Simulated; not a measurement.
The parent structure is Co2N (space group Pnnm, No. 58; non-magnetic).

```
Co2N
1.0
    4.22359     0.00000     0.00000
    0.00000     4.48310     0.00000
    0.00000     0.00000     2.79265
Co N
4 2
Direct
  0.23019   0.17540   0.50000
  0.73019   0.32460   0.00000
  0.76981   0.82460   0.50000
  0.26981   0.67540   0.00000
  0.50000   0.50000   0.50000
  0.00000   0.00000   0.00000
```

All numbers come from PBEsol, no spin-orbit coupling.

Before the change:

- Shortest interatomic distance = 1.848 Å
- Band gap = zero

Perturbation: the moments start antiparallel in the pattern ↑↓↓↑↑↓↓↑ in a 12-atom cell (cell doubled with q = (0, 1/2, 0) in the reciprocal basis of the base), and the cell is relaxed again.

Starting cell:

```xyz
12
Lattice="0.0000 0.0000 -2.7927 -4.2236 0.0000 0.0000 0.0000 8.9662 0.0000" Properties=species:S:1:pos:R:3 pbc="T T T"
Co    -3.2514     0.7863    -1.3963
Co    -3.2514     5.2694    -1.3963
Co    -1.1396     1.4552     0.0000
Co    -1.1396     5.9383     0.0000
Co    -0.9722     3.6968    -1.3963
Co    -0.9722     8.1799    -1.3963
Co    -3.0840     3.0279     0.0000
Co    -3.0840     7.5110     0.0000
N     -2.1118     2.2415    -1.3963
N     -2.1118     6.7246    -1.3963
N      0.0000     0.0000     0.0000
N      0.0000     4.4831     0.0000
```

Signs of the starting moments, in the order of the atoms: + − − + + − − + 0 0 0 0.

Problem. What happens to the energy relative to the base?

Solution. The energy stays essentially unchanged (to 0.01 eV only: unlike meshes or grids).

Problem. Estimate the effect on the shortest interatomic distance.

Solution. The shortest interatomic distance is still 1.848 Å.

Problem. Estimate the effect on the band gap.

Solution. The band gap stays zero.

Stability against distortions was not tested. Starting moments died away, wholly or in part, for ↑↓↓↑↑↓↓↑ start, q = (0, 1/2, 0), 12 atoms and the base; another magnetic solution may exist. The final runs are not spin-polarised.
